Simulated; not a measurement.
A geometry from early in the relaxation of one N2 on a Na slab with (110) faces (20 atoms a cell, 5 planes), at the in-plane lattice given, started with N 2.9 Å from Na.

```xyz
22
Lattice="8.5800 0.0000 0.0000 4.2900 6.0670 0.0000 0.0000 0.0000 33.0000" Properties=species:S:1:pos:R:3 pbc="T T T"
Na     0.0000     0.0000     8.0000
Na     4.2900     0.0000     8.0000
Na     2.1450     3.0335     8.0000
Na     6.4350     3.0335     8.0000
Na     8.5800     3.0335    11.0335
Na     4.2900     3.0335    11.0335
Na     6.4350     0.0000    11.0335
Na     2.1450     0.0000    11.0335
Na    -0.0115     0.0074    13.9756
Na     4.2980    -0.0036    13.9739
Na     2.1570     3.0331    13.9807
Na     6.4163     3.0404    13.9723
Na     8.5672     3.0289    16.8768
Na     4.3019     3.0198    16.9499
Na     6.4415    -0.0115    16.9145
Na     2.1215     0.0006    16.8694
Na     0.0264    -0.0687    19.7609
Na     4.2273    -0.0359    19.6676
Na     2.0780     3.0240    19.7465
Na     6.5106     2.9831    19.7677
N      4.3277     1.4313    23.0417
N      5.3785     1.7707    22.9341
```

Set-up: 22 atoms; mesh 4x5x1; 0.1 eV smearing; dipole correction on; one frame; no symmetry held; no spin, no spin-orbit, no U, no dispersion correction.

Question: Which of the free atoms feel forces over three tenths of the largest in PBE run with an electronic-structure code, and what are they? Held atoms (counted from 1): 1, 2, 3, 4, 5, 6, 7, 8.

Answer: 

```json
[
 {"atom": "N21", "Fx (eV/Å)": "0.34", "Fy": "0.10", "Fz": "0.00"},
 {"atom": "N22", "Fx (eV/Å)": "-0.34", "Fy": "-0.10", "Fz": "0.05"}
]
```
